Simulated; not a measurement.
## Response to strain in SrTiO3

Consider SrTiO₃ in the cubic perovskite structure (space group Pm-3m, No. 221; a = 3.936 Å). Axes: x, y, z lie along the cube axes.

Strains are applied to the cell and any free atomic positions relax.

Computed with PBE/PAW, scalar-relativistic without spin-orbit coupling.

Notes on the quantities. pressure: mean of the normal stresses, compression positive; energy relative to the base: free energy F.

```csv
case,shortest interatomic distance,pressure,energy relative to the base,band gap,smallest direct gap
base,1.968 Å,0.1 kbar,0 meV/atom,1.84 eV,2.20 eV
uniaxial strain ε_zz = −3.00 %,1.909 Å,58.2 kbar,+12 meV/atom,1.85 eV,2.19 eV
uniaxial strain ε_zz = −2.40 %,1.921 Å,45.4 kbar,+7.5 meV/atom,1.85 eV,2.19 eV
uniaxial strain ε_zz = −1.80 %,1.933 Å,33.2 kbar,+4.1 meV/atom,1.85 eV,2.19 eV
uniaxial strain ε_zz = −0.60 %,1.956 Å,10.6 kbar,+0.4 meV/atom,1.84 eV,2.20 eV
```

Whether these cells are dynamically stable was not tested. All final runs are without spin polarisation. Many cubic perovskites are stable only at high temperature; tilts and polar distortions were not tested.
